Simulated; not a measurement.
Starting structure for the (111) surface of silicon, CH3 on every dangling bond (bottom of the slab: built like the top, H on every dangling bond, free).

```xyz
52
Lattice="7.7357 0.0000 0.0000 -3.8679 6.6994 0.0000 0.0000 0.0000 30.0000" Properties=species:S:1:pos:R:3 pbc="T T T"
Si     3.8679     0.0000     9.4881
Si     1.9339     3.3497     9.4881
Si     0.0000     0.0000     9.4881
Si    -1.9339     3.3497     9.4881
Si    -1.9339     5.5828    10.2776
Si     0.0000     2.2331    10.2776
Si     1.9339     5.5828    10.2776
Si     3.8679     2.2331    10.2776
Si     1.9339     5.5828    12.6462
Si     3.8679     2.2331    12.6462
Si    -1.9339     5.5828    12.6462
Si     0.0000     2.2331    12.6462
Si     0.0000     4.4662    13.4357
Si     1.9339     1.1166    13.4357
Si     3.8679     4.4662    13.4357
Si     5.8018     1.1166    13.4357
Si     3.8679     4.4662    15.8043
Si     5.8018     1.1166    15.8043
Si     0.0000     4.4662    15.8043
Si     1.9339     1.1166    15.8043
Si     1.9339     3.3497    16.5938
Si     3.8679     0.0000    16.5938
Si    -1.9339     3.3497    16.5938
Si     0.0000     0.0000    16.5938
Si    -1.9339     3.3497    18.9624
Si     0.0000     0.0000    18.9624
Si     1.9339     3.3497    18.9624
Si     3.8679     0.0000    18.9624
Si     3.8679     2.2331    19.7519
Si     1.9339     5.5828    19.7519
Si     0.0000     2.2331    19.7519
Si    -1.9339     5.5828    19.7519
H      3.8679     0.0000     8.0081
H      1.9339     3.3497     8.0081
H      0.0000     0.0000     8.0081
H     -1.9339     3.3497     8.0081
C      3.8679     2.2331    21.6219
H      4.8979     2.2331    21.9919
H      3.3529     3.1251    21.9919
H      3.3529     1.3411    21.9919
C      1.9339     5.5828    21.6219
H      2.9639     5.5828    21.9919
H      1.4189     6.4748    21.9919
H      1.4189     4.6908    21.9919
C      0.0000     2.2331    21.6219
H      1.0300     2.2331    21.9919
H     -0.5150     3.1251    21.9919
H     -0.5150     1.3411    21.9919
C     -1.9339     5.5828    21.6219
H     -0.9039     5.5828    21.9919
H     -2.4489     6.4748    21.9919
H     -2.4489     4.6908    21.9919
```

All values below come from PBE (plane waves to 420 eV, PAW).

Slab: 52 atoms, 14.0 Å thick at the start with caps and adatoms (thin: gaps and levels are the slab's own); k 5x5x1, smearing 0.025 eV, dipole-corrected; 8 atoms held, the rest relaxed; symmetry of the start imposed; no spin, no spin-orbit, no U. Held atoms (counted from 1): 13, 14, 15, 16, 17, 18, 19, 20.

**Question.** Which atoms move most when this structure relaxes, how far, and what energy is gained?

**Answer.** the energy falls by 0.18 eV. It is one candidate, not shown to be the stable structure of the face. Moves over a fifth of the largest (Å, atoms counted from 1):

```csv
atom,Δx,Δy,Δz
H38,-0.02,-0.16,0.07
H39,0.15,0.06,0.07
H40,-0.13,0.09,0.07
H42,-0.02,-0.16,0.07
H43,0.15,0.06,0.07
H44,-0.13,0.09,0.07
H46,-0.02,-0.16,0.07
H47,0.15,0.06,0.07
H48,-0.13,0.09,0.07
H50,-0.02,-0.16,0.07
H51,0.15,0.06,0.07
H52,-0.13,0.09,0.07
C37,0.00,0.00,0.05
C41,0.00,0.00,0.05
C45,0.00,0.00,0.05
C49,0.00,0.00,0.05
```

Path of the relaxation:

```
step  E − E_final (eV)  largest force component (eV/Å)
----  ----------------  ------------------------------
1                0.181                           0.827
2                0.064                           0.618
3                0.003                           0.165
4                0.000                           0.062
5                0.000                           0.032
6                0.000                           0.002
```
